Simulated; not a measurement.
**AgI under a change: Cd on a Ag site, symmetric start**

Base system: a 16-atom supercell of AgI in the wurtzite structure (space group P6_3mc, No. 186; a = 4.6852 Å, c = 7.6621 Å) at its relaxed geometry.

The change: one Ag atom is replaced by Cd, atoms relaxed at fixed cell.

Computed with PBE, PAW, 420 eV (no spin-orbit coupling). Γ-centred 5×5×5 mesh, Fermi–Dirac width 0.01 eV.

The pressure goes from zero to 0.9 GPa and the energy gained by relaxation comes out as 0.18 eV. The largest displacement of a host atom from its site in the perfect cell is 0.23 Å and the mean distance from the defect site to its nearest host atoms goes up by 0.18 Å, from 2.87 Å to 3.05 Å.

Other magnetic orders, which the real material may have, were not ruled out. The cell is small, so the values are those of an ordered compound at a high defect concentration; dilute-limit values will differ. The mesh was chosen for an insulator and is coarse for the gapless case. The defect started on the symmetric site and kept its symmetry, so it may sit on a saddle. Seeded moments were not kept for Cd on a Ag site. The defect cell is spin-polarised and ends with 0.0 μB.
